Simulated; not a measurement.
Start of a relaxation of fcc Al (0 0 1) on zinc-blende GaAs (0 0 1) (film strained to the substrate, faces as cut), prepared with a machine-learned potential:

```yaml
crystal:
  lattice:
    - [4.06279, 0.00000, -0.04926]
    - [0.00000, 4.06279, -0.04090]
    - [0.99324, -1.65512, 28.40457]
  atoms:
    - { symbol: As, position: [0.02170, 0.45861, 0.08278] }
    - { symbol: As, position: [0.96281, 0.57437, 0.28625] }
    - { symbol: As, position: [0.48463, 0.02159, 0.18472] }
    - { symbol: As, position: [0.94440, 0.65596, 0.48952] }
    - { symbol: As, position: [0.44988, 0.11749, 0.38755] }
    - { symbol: Ga, position: [0.98704, 0.98494, 0.13447] }
    - { symbol: Ga, position: [0.53212, 0.42293, 0.03164] }
    - { symbol: Ga, position: [0.95699, 0.10401, 0.33710] }
    - { symbol: Ga, position: [0.46520, 0.54781, 0.23542] }
    - { symbol: Ga, position: [0.01491, 0.17804, 0.53949] }
    - { symbol: Ga, position: [0.44902, 0.64568, 0.43753] }
    - { symbol: Al, position: [0.08999, 0.23976, 0.68125] }
    - { symbol: Al, position: [0.60867, 0.73914, 0.68032] }
    - { symbol: Al, position: [0.59752, 0.20644, 0.60989] }
    - { symbol: Al, position: [0.12126, 0.70787, 0.61088] }
    - { symbol: Al, position: [0.08286, 0.30411, 0.82125] }
    - { symbol: Al, position: [0.59133, 0.80632, 0.82382] }
    - { symbol: Al, position: [0.59256, 0.26913, 0.75122] }
    - { symbol: Al, position: [0.10387, 0.76949, 0.75173] }
    - { symbol: Al, position: [0.04986, 0.37493, 0.96111] }
    - { symbol: Al, position: [0.55045, 0.88561, 0.96904] }
    - { symbol: Al, position: [0.56759, 0.34278, 0.89272] }
    - { symbol: Al, position: [0.07731, 0.84103, 0.89443] }
```

Computed with PBE (plane waves to 420 eV, PAW). Scalar-relativistic, without spin–orbit coupling; the runs are not spin-polarised. Its k-point mesh 8×8×1, Fermi–Dirac width 0.05 eV.

Held fixed: cell quantities a, b, gamma; free forces relaxed under 0.04 eV/Å.

Task: What does it relax into, and how much energy is released?

Result: The energy falls by 0.226 eV, and the end has space group P1.

```yaml
crystal:
  lattice:
    - [4.06196, -0.00053, -0.09595]
    - [-0.00019, 4.06267, -0.05139]
    - [0.66808, -1.72740, 28.51096]
  atoms:
    - { symbol: As, position: [0.03414, 0.45024, 0.08435] }
    - { symbol: As, position: [0.03274, 0.55387, 0.28662] }
    - { symbol: As, position: [0.53240, 0.00175, 0.18576] }
    - { symbol: As, position: [0.03355, 0.65496, 0.48900] }
    - { symbol: As, position: [0.53294, 0.10554, 0.38754] }
    - { symbol: Ga, position: [0.03226, 0.97642, 0.13540] }
    - { symbol: Ga, position: [0.53490, 0.42571, 0.03071] }
    - { symbol: Ga, position: [0.03283, 0.07979, 0.33712] }
    - { symbol: Ga, position: [0.53267, 0.52777, 0.23625] }
    - { symbol: Ga, position: [0.03470, 0.18187, 0.54273] }
    - { symbol: Ga, position: [0.53338, 0.63146, 0.43805] }
    - { symbol: Al, position: [0.03520, 0.24762, 0.68117] }
    - { symbol: Al, position: [0.53501, 0.74614, 0.67869] }
    - { symbol: Al, position: [0.53536, 0.21012, 0.60743] }
    - { symbol: Al, position: [0.03535, 0.71268, 0.61157] }
    - { symbol: Al, position: [0.03662, 0.31893, 0.82290] }
    - { symbol: Al, position: [0.53675, 0.81871, 0.82212] }
    - { symbol: Al, position: [0.53609, 0.28215, 0.75066] }
    - { symbol: Al, position: [0.03624, 0.78274, 0.75112] }
    - { symbol: Al, position: [0.03738, 0.38934, 0.96200] }
    - { symbol: Al, position: [0.53748, 0.89134, 0.96596] }
    - { symbol: Al, position: [0.53686, 0.35390, 0.89240] }
    - { symbol: Al, position: [0.03710, 0.85501, 0.89457] }
```
